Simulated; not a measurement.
Ge2Sb2Te5: pressure series

The parent structure is Ge2Sb2Te5 (space group P-3m1, No. 164; a = 4.2663 Å, c = 17.6190 Å).

Cell and atoms are relaxed at each pressure.

Calculations: r2SCAN (plane waves to 500 eV, PAW, without spin-orbit coupling).

Computed cases, in order: 0 GPa (base); pressure 0.9 GPa; pressure 2.1 GPa; pressure 4.5 GPa; pressure 9 GPa; pressure 15 GPa; pressure 22.5 GPa; pressure 30 GPa.

Task: Between which two neighbouring cases does the band gap open or close?

Result: Between pressure 2.1 GPa (0.15 eV) and pressure 4.5 GPa (zero). The whole series: 0 GPa (base): 0.52 eV; pressure 0.9 GPa: 0.35 eV; pressure 2.1 GPa: 0.15 eV; pressure 4.5 GPa: zero; pressure 9 GPa: zero; pressure 15 GPa: zero; pressure 22.5 GPa: zero; pressure 30 GPa: zero.

A case with no gap was solved on a k-mesh chosen for an insulator, which is coarse for it. Spin-orbit coupling, missing from the scalar runs, can matter with Sb and Te. Load acts through the strain it causes; cell and atoms are relaxed under it. No phonon test of stability was made. No other phases were tried under pressure. The final runs are not spin-polarised. The zero or small gap of Ge2Sb2Te5 under pressure 2.1 GPa, Ge2Sb2Te5 under pressure 4.5 GPa, Ge2Sb2Te5 under pressure 9 GPa and Ge2Sb2Te5 under pressure 15 GPa can change with the level of theory.

The program is a code for electronic structure.
